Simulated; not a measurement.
## Monolayer GaS under +2 % biaxial strain

Level of theory: HSE06, at the PBE geometry (plane waves to 420 eV, PAW).

Model: 4-atom slab, 6x6x1 mesh, Fermi-Dirac 0.025 eV, dipole correction, single point; on the structure that PBE left under its start's symmetry; no spin, no spin-orbit, no U.

gap of the slab on its k-mesh: 2.88 eV
highest filled level below the top vacuum level: 6.74 eV
cost: about 2.8 core-minutes (a rough figure)
